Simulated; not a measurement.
A self-consistent single point of BeO (P6_3mc, 12 atoms in the cell) with the unnamed code.

Computed with PBE, PAW files (plane waves; the unnamed code).

```
CELL_PARAMETERS angstrom
      2.75413     0.00000     0.00000
     -1.37706     2.38515     0.00000
      0.00000     0.00000    13.51440
ATOMIC_POSITIONS crystal
  Be 0.00000 0.00000 0.00000
  Be 0.00000 0.00000 0.50000
  Be 0.66667 0.33333 0.83325
  Be 0.33333 0.66667 0.33325
  Be 0.66667 0.33333 0.16650
  Be 0.33333 0.66667 0.66650
  O  0.00000 0.00000 0.87460
  O  0.00000 0.00000 0.37460
  O  0.66667 0.33333 0.70785
  O  0.33333 0.66667 0.20785
  O  0.66667 0.33333 0.04150
  O  0.33333 0.66667 0.54150
```

Reference input (self-consistent single point, DFT, PBE, plane waves, PAW files): basis.ecutwfc = 420 eV; kpoints.mp_grid.grid = 11 11 2; hamiltonian.xc = pbe; hamiltonian.pseudopotentials = {kind: paw} (the program's default PAW files); scf.occupations.method = gaussian; scf.occupations.width = 0.272 eV. This run's input differs from it in these lines:

Unnamed-code input:
```diff
@@ -19,3 +19,3 @@
 basis:
-  ecutwfc: 420.0
+  ecutwfc: 295.0
 kpoints:
```

Output, abridged:

```
SCF iter   1: F=—  HF=-3979.205168 eV  |F-HF|=—  |Δ(HF+E_count)|=         —  Δρ=1.07e-1  dr2=9.93e0  ethr=3.10e-3  ⟨swp⟩=8.2  Hψ=5981  notcnv=0
all-band conjugate gradients solve this SCF's bands
preconditioner: auto → none
SCF iter   2: F=—  HF=-3976.728547 eV  |F-HF|=—  |Δ(HF+E_count)|=    2.48e0  Δρ=3.44e-2  dr2=6.64e-1  ethr=3.10e-3  ⟨swp⟩=2.0  Hψ=2335  notcnv=0  defer=212
   [... lines left out ...]
SCF iter   4: F=—  HF=-3976.733306 eV  |F-HF|=—  |Δ(HF+E_count)|=   1.34e-2  Δρ=6.31e-4  dr2=2.06e-4  ethr=1.71e-4  ⟨swp⟩=2.0  Hψ=1708  notcnv=0  defer=212
SCF iter   5: F=—  HF=-3976.733496 eV  |F-HF|=—  |Δ(HF+E_count)|=   1.90e-4  Δρ=2.39e-4  dr2=3.31e-5  ethr=4.28e-7  ⟨swp⟩=2.0  Hψ=1570  notcnv=0  defer=212
SCF iter   6: F=—  HF=-3976.733451 eV  |F-HF|=—  |Δ(HF+E_count)|=   4.51e-5  Δρ=4.23e-5  dr2=1.48e-6  ethr=6.89e-8  ⟨swp⟩=2.0  Hψ=1806  notcnv=0  defer=212
SCF iter   7: F=-3976.733451 eV  HF=-3976.733451 eV  |F-HF|=2.63e-8  |Δ(HF+E_count)|=   2.72e-8  Δρ=9.83e-6  dr2=3.83e-8  ethr=2.08e-10  ⟨swp⟩=14.0  Hψ=6531  notcnv=0
SCF 1 converged in 7 iterations: F = -3976.733451 eV  dr2 = 3.83e-8
Free energy (F): -3976.733451 eV
Internal energy: -3976.733451 eV  (E = F + TS)
E sigma→0 (E₀):  -3976.733451 eV
Fermi energy:    8.496300 eV
--- Forces (eV/Å), atoms counted from 1 ---
  atom   1  Be     0.00000000     0.00000000    -0.07037973
  atom   2  Be     0.00000000    -0.00000000    -0.07037973
  atom   3  Be    -0.00000000    -0.00000000     0.04433201
  atom   4  Be    -0.00000000     0.00000000     0.04433201
  atom   5  Be     0.00000000     0.00000000     0.02527556
  atom   6  Be     0.00000000    -0.00000000     0.02527556
  atom   7  O     -0.00000000     0.00000000     0.01533279
  atom   8  O      0.00000000     0.00000000     0.01533279
  atom   9  O     -0.00000000     0.00000000     0.02784807
   [... lines left out ...]
  atom  12  O     -0.00000000    -0.00000000    -0.04241460
--- Stress (GPa, compression-positive) ---
      -11.978469       0.000000       0.000000
        0.000000     -11.978469       0.000000
        0.000000       0.000000     -13.203610
  P = ⅓ Tr σ = -12.3868 GPa (-123.868 kbar)
  The stress holds the Pulay correction. Without it, at fixed plane waves, as pw.x and ABINIT print it: P = -36.3344 GPa
```

The run converged in 7 iterations. Against the reference run the free energy rises by 192 meV/atom, the pressure goes from -10.34 to -12.39 GPa, the largest force moves little (0.069 to 0.070 eV/Å) and the gap on the mesh goes from 6.868 to 6.834 eV.

The starting cell was generated: these elements placed on a structure prototype, without a prior relaxation; it need not be a known phase or ordering of this composition. Its lattice was rescaled by a random factor within 2.5 % of one. The unnamed code's pressure includes its estimate of the finite-basis (Pulay) stress. Without the estimate this run gives -36.33 GPa. The cutoff lies below the one recommended for these files.
